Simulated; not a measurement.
# Several settings converged on a (111) slab of La (cut from a parent of space group no. 225; 4 atoms in the cell)

```xyz
4
Lattice="3.7750 0.0000 0.0000 1.8875 3.2692 0.0000 0.0000 0.0000 23.2468" Properties=species:S:1:pos:R:3 pbc="T T T"
La     0.0000     0.0000     7.0000
La     1.8875     1.0897    10.0823
La     3.7750     2.1795    13.1645
La     0.0000     0.0000    16.2468
```

Base method: LDA (PW92), default PAW files made with PBE (plane waves).

Base settings: basis.ecutwfc = 30.9 Ry; kpoints.mp_grid.grid = 9 9 1; hamiltonian.xc = lda; hamiltonian.pseudopotentials = {kind: paw} (the program's default PAW files); scf.occupations.method = fermi_dirac; scf.occupations.width = 0.0073 Ry.

The count of work is k-points × plane waves × bands × iterations; it is no time. 

**The k-point mesh**

Only quantities that move along the ladder and can be compared are tabulated.

```csv
kpoints.mp_grid.grid,free energy less the last step's (meV/atom),largest difference of a force vector from the last step's (eV/Å),count of work / last
2 2 1,-1167.61,0.253,0.035
3 3 1,-116.98,0.074,0.043
4 4 1,80.71,0.063,0.057
5 5 1,32.55,0.043,0.071
6 6 1,-6.36,0.005,0.11
7 7 1,-9.02,0.008,0.11
9 9 1,3.34,0.004,0.17
10 10 1,0.98,0.003,0.20
12 12 1,-0.62,0.002,0.27
14 14 1,0.34,0.001,0.34
16 16 1,-0.17,0.000,0.43
19 19 1,0.04,0.000,0.57
22 22 1,0.01,0.000,0.74
26 26 1,0.00,0.000,1.0
```

Coarsest kpoints.mp_grid.grid that holds the forces within 0.02 eV/Å of the last step, with all finer ones: 6 6 1, at 0.11 of the last step's count of work; the step before is off by 0.043 eV/Å.

Coarsest kpoints.mp_grid.grid that holds the free energy within 5 meV/atom of the last step, with all finer ones: 9 9 1, at 0.17 of the last step's count of work; the step before is off by 9.0 meV/atom.

**The depth of the slab**

On the (111) slab of La (cut from a parent of space group no. 225; 1 atoms in the cell), and deeper slabs.

Surface energy = (E_slab − N e_bulk)/2A, with e_bulk from the bulk crystal on its finest mesh (286 k-points); errors per atom of slab and bulk, whose meshes differ, grow with N. The bulk cell stands at -3.9 GPa at this level, so the slab is strained in the plane.

The mesh stays at the base's, so the ladder's end is converged at best in this setting alone.

Only quantities that move along the ladder and can be compared are tabulated.

| atoms | unrelaxed surface energy (J/m²) | count of work / last |
|---|---|---|
| 1 | 1.031 | 0.054 |
| 2 | 0.878 | 0.086 |
| 3 | 0.887 | 0.18 |
| 4 | 0.889 | 0.27 |
| 5 | 0.892 | 0.37 |
| 6 | 0.891 | 0.45 |
| 8 | 0.895 | 0.81 |
| 9 | 0.897 | 1.0 |

Smallest size that holds the unrelaxed surface energy within 0.05 J/m² of the last step, with all finer ones: 2, at 0.086 of the last step's count of work; the step before is off by 0.13 J/m².

On the base run: the starting cell comes from a database of computed structures (which also holds hypothetical and non-ambient phases and stackings), without a prior relaxation at this level. The slab is cut from that crystal, and its faces are unrelaxed. Its lattice was rescaled by up to half a per cent.

Keys are those of the program.
